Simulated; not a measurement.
Reference: SrHfO3 (Pm-3m), PBEsol, rigid bands (plane waves, PAW, scalar-relativistic); geometry: cell and atoms relaxed with PBEsol.

Space group Pm-3m (No. 221); a = b = c = 4.1058 Å, α = β = γ = 90.00°

```json
[
 {"atom": "Sr", "site": "1b", "symmetry": "m-3m", "x": "0.5000", "y": "0.5000", "z": "0.5000"},
 {"atom": "Hf", "site": "1a", "symmetry": "m-3m", "x": "0.0000", "y": "0.0000", "z": "0.0000"},
 {"atom": "O", "site": "3d", "symmetry": "4/mm.m", "x": "0.0000", "y": "0.0000", "z": "0.5000"}
]
```

| Quantity | Value |
|---|---|
| band gap | 3.72 eV |
| electron conductivity mass | 0.50 mₑ |
| hole conductivity mass | 2.1 mₑ |
| Seebeck coefficient, n-type 1e19 cm⁻³ | -329 μV/K |

Task: Swap Hf for Zr, keeping the structure type. How do these values move?

Result: SrZrO₃ (Pm-3m): volume per atom 13.8 to 14.1 Å³; band gap falls (3.72 eV to 3.31 eV); electron conductivity mass rises (0.50 mₑ to 0.53 mₑ); hole conductivity mass falls (2.1 mₑ to 1.95 mₑ); Seebeck coefficient, n-type 1e19 cm⁻³ stays about the same (-329 μV/K to -341 μV/K).

Task: Replace Hf by Ti on the same sites and relax. What happens?

Result: SrTiO3 (Pm-3m): volume per atom 13.8 to 11.8 Å³; band gap falls (3.72 eV to 1.85 eV); electron conductivity mass rises (0.50 mₑ to 0.62 mₑ); hole conductivity mass falls (2.1 mₑ to 1.81 mₑ); Seebeck coefficient, n-type 1e19 cm⁻³ rises in size (-329 μV/K to -393 μV/K).

Moves up to 5 % count as about the same. Masses are for dilute carriers at 300 K, harmonic means over directions unless an axis is named. Seebeck coefficients are for the stated density at 300 K, with one relaxation time for all states and whether or not that doping can be reached. Spin-orbit coupling is left out.

SrZrO3 (Pm-3m): a high-temperature phase held by its symmetry. Formula and space group known from diffraction (Crystallography Open Database), not checked to be the room-temperature form: SrHfO3 (Pm-3m). The missing spin-orbit coupling matters most for SrHfO3 (Pm-3m).
